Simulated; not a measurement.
The reference is TiSi₂ (space group Fddd, No. 70; a = 4.806 Å, b = 8.265 Å, c = 8.565 Å). Axes: x, y, z lie along a, b, c of the conventional cell.

The values are results of an electronic-structure code, PBE, PAW, cutoff 420 eV, without spin-orbit coupling, earlier PAW set, not measurements.

Strains are applied to the cell and any free atomic positions relax; under biaxial strain the out-of-plane vector relaxes too.

One change was made to it. Results:

The shortest interatomic distance increases by 0.015 Å (2.534 Å → 2.549 Å); the energy grows by 31 meV/atom; the pressure (mean of the normal stresses, compression positive) goes from zero to -6.2 GPa.

Which change produced these results?
(A) biaxial strain +3.56 %, plane normal [001], relaxed out of plane
(B) isotropic strain +0.86 %
(C) biaxial strain +2.23 %, plane normal [001], relaxed out of plane
(D) uniaxial strain ε_zz = +0.80 %
(E) tensor shear ε_yz = −0.28 %

A, biaxial strain +3.56 %, plane normal [001], relaxed out of plane. For comparison, the energy relative to the base in the other runs: biaxial strain +2.23 %, plane normal [001], relaxed out of plane gives +13 meV/atom; tensor shear ε_yz = −0.28 % gives +0.1 meV/atom; uniaxial strain ε_zz = +0.80 % gives +1.1 meV/atom; isotropic strain +0.86 % gives +4.1 meV/atom.

Without a gap, meshes like the base's 13×13×13 leave anisotropic stresses uncertain by several tenths of a GPa, and small strain energies with them. Whether these cells are dynamically stable was not tested. All final runs are without spin polarisation.
